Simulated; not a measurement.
## LaBr₃ (P6₃/m, No. 176): properties by level of theory

| level (code) | equilibrium lattice constant a (Å) | c axis length (Å) |
|---|---|---|
| PBE | 8.146 | 4.501 |
| PBEsol+SOC | 7.925 | 4.451 |
| RPBE | 11.992 | 4.082 |
| r²SCAN | 8.073 | 4.514 |
| r²SCAN+rVV10 | 7.964 | 4.509 |

Caveats: under RPBE, which lacks dispersion, the relaxation left the nine-coordinate UCl₃-type structure. The crystal came apart into weakly bound chains along c with six Br around each La, so that row describes another structure and isn't an ordinary overestimate of the lattice constant. The program's density-functional and Hartree–Fock values are scalar-relativistic unless marked +SOC, with PAW data made under PBE.

Computed values are for the static lattice.

The program is a quantum-chemistry and plane-wave code.
